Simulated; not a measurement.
Zinc-blende LiF (model structure), treated with PBE (PAW).

Settings: plane-wave cutoff 500 eV, 12×12×12 k mesh, gaussian smearing 0.02 eV, scalar-relativistic PAW data made under PBE.

Cell (relaxed at this level):

Space group F-43m (No. 216); a = 4.3644 Å, b = 4.3644 Å, c = 4.3644 Å, α = 90.00°, β = 90.00°, γ = 90.00°

```csv
atom,site,symmetry,x,y,z
Li,4a,-43m,0.0000,0.0000,0.0000
F,4d,-43m,0.7500,0.7500,0.7500
```
(The calculation used a cell of 2 atoms; values per cell refer to that cell.)

Problem. Estimate the band gap that the calculation returns.

Solution. 
band gap: 7.65 eV (on the SCF k mesh)

Note: the relaxation could raise the start's symmetry but not lower it, so the cell can be a saddle point.

Computed values are for the static lattice.

A model structure was made by putting elements into a prototype or built by hand; it is no filed structure, need not be a known phase, and can be a saddle point held by its symmetry.
